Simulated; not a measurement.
N on the 1x1 (111) surface of ScAl3 (cut with top plane 3 Al + Sc), one in a 1x1 cell, energies for each (29.2 Å²). Energies are against ½ N2(g), without zero-point or thermal terms; each row is named by its start. No converged result for: 1 more start.

Host crystal: ScAl3, a metal or without a clear band gap (PBE).

All values below come from PBE (plane waves to 420 eV, PAW).

Model: 17-atom slab, 7.4 Å thick at the start under the adsorbate (thin: gaps and levels are the slab's own), 6x6x1 mesh, Fermi-Dirac 0.1 eV, dipole correction, 8 atoms held, the rest relaxed; each run with such symmetry as its start has; spin where the adsorbate may keep a moment, no spin-orbit, no U, no dispersion correction.

A negative adsorption energy means that the adsorbate is more stable on the surface than in its reference. Starts that drift may end in the same place. Heights count from the host atoms within 0.3 Å of the top one.

| starting site | E_ads (eV) | height (Å) | nearest host atom (Å) | bonded to | Δ work function (eV) | lateral drift (Å) | moment (μB) |
|---|---|---|---|---|---|---|---|
| top Al | (withheld) | 0.89 | Al 1.87 | 3 Al | 0.04 | 1.6 | 0.0 |
| hollow Al-Al-Sc over Al at depth 4.9 Å | -1.01 | 0.80 | Al 1.84 | 2 Al + Sc | 0.54 | 0.1 | – |
| hollow Al-Al-Sc over Al at depth 2.5 Å | (withheld) | 0.75 | Al 1.84 | 2 Al + Sc | 0.48 | 0.2 | – |
| bridge Al-Al (span 2.9 Å) | -1.01 | 0.80 | Al 1.84 | 2 Al + Sc | 0.54 | 0.7 | – |

Complete the blanks.


- top Al, E_ads (eV): -0.14
- hollow Al-Al-Sc over Al at depth 2.5 Å, E_ads (eV): -1.06
